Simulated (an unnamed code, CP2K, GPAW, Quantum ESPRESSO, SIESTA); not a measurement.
## Code comparison for SrGe₂Ir₂ (P1, 5 atoms in the cell)

Self-consistent single point, at a second geometry (atoms moved at random). First geometry:

```
Sr(GeIr)2
1.0
   -2.10214     2.10214     5.40077
    2.10214    -2.10214     5.40077
    2.10214     2.10214    -5.40077
Sr Ge Ir
1 2 2
Direct
  0.00000   0.00000   0.00000
  0.36871   0.36871   0.00000
  0.63129   0.63129   0.00000
  0.25000   0.75000   0.50000
  0.75000   0.25000   0.50000
```

Second geometry:
```yaml
crystal:
  lattice:
    - [-2.10214, 2.10214, 5.40077]
    - [2.10214, -2.10214, 5.40077]
    - [2.10214, 2.10214, -5.40077]
  atoms:
    - { symbol: Sr, position: [0.00637, 0.99919, 0.00886] }
    - { symbol: Ge, position: [0.37424, 0.37000, 0.00103] }
    - { symbol: Ge, position: [0.61918, 0.62871, 0.98905] }
    - { symbol: Ir, position: [0.25108, 0.75583, 0.49574] }
    - { symbol: Ir, position: [0.74914, 0.24627, 0.50533] }
```

Shared settings, as the unnamed code writes them: kpoints.mp_grid.grid = 7 7 7; scf.occupations.method = gaussian; scf.occupations.width = 0.136 eV. Potentials and cutoffs stand in the table.

```json
[
 {"code": "unnamed code", "model": "PBEsol, PAW files made with PBE", "ΔF from the first geometry (meV/atom)": "9.2", "pressure (GPa)": "-3.32", "largest force (eV/Å)": "0.549", "cutoff": "420 eV"},
 {"code": "CP2K", "model": "PBEsol, GPW, DZVP-MOLOPT-SR-GTH basis, GTH-PBE potentials (GTH_POTENTIALS)", "ΔF from the first geometry (meV/atom)": "7.3", "pressure (GPa)": "-0.26", "largest force (eV/Å)": "0.564", "cutoff": "grid 500 Ry"},
 {"code": "Quantum ESPRESSO", "model": "PBEsol, PSlibrary PAW (PBE) pseudopotentials", "ΔF from the first geometry (meV/atom)": "7.3", "pressure (GPa)": "-2.16", "largest force (eV/Å)": "0.568", "cutoff": "45 Ry"},
 {"code": "SIESTA", "model": "GGA PBEsol, numerical atomic orbitals DZP, PseudoDojo PBEsol standard norm-conserving potentials (rewritten from UPF to PSML)", "ΔF from the first geometry (meV/atom)": "10.4", "pressure (GPa)": "2.49", "largest force (eV/Å)": "0.627", "cutoff": "grid 300 Ry"},
 {"code": "GPAW", "model": "PBEsol, GPAW PAW datasets PBEsol (made by gpaw-setup)", "ΔF from the first geometry (meV/atom)": "9.2", "pressure (GPa)": "-3.10", "largest force (eV/Å)": "0.554", "cutoff": "550 eV"}
]
```

Size of the force on each atom (eV/Å): Sizes of forces hide their directions.

```
code                Sr1    Ge2    Ge3    Ir4    Ir5
----------------  -----  -----  -----  -----  -----
unnamed           0.216  0.299  0.386  0.517  0.549
CP2K              0.239  0.153  0.337  0.544  0.564
Quantum ESPRESSO  0.218  0.146  0.337  0.535  0.568
SIESTA            0.364  0.307  0.452  0.613  0.627
GPAW              0.221  0.295  0.386  0.526  0.554
```

On the unnamed code's run: spin-orbit coupling is off. Spin polarisation is off.

The spread over the programs that give each value: ΔF from the first geometry within 3.1 meV/atom; pressure within 5.81 GPa; largest force within 0.078 eV/Å.

CP2K and SIESTA use small atom-centred bases, whose incompleteness enters pressures, forces and empty levels differently from a plane-wave cutoff. The unnamed code's pressure is given at a fixed set of plane waves, as the other plane-wave codes print theirs; with its correction for the finite basis it is -3.27 GPa. In the pressure, CP2K (by 2.84) and SIESTA (by 5.59) lie more than 1 GPa from the median of the plane-wave programs. In the force vectors, CP2K (by 0.196), Quantum ESPRESSO (by 0.199) and SIESTA (by 0.148) lie more than 0.08 eV/Å from the median of the plane-wave programs.

The starting cell comes from a database of computed structures (which also holds hypothetical and non-ambient phases and stackings), without a prior relaxation at this level. For this run, on top of that: atoms moved at random.

Keys are those of the unnamed code.
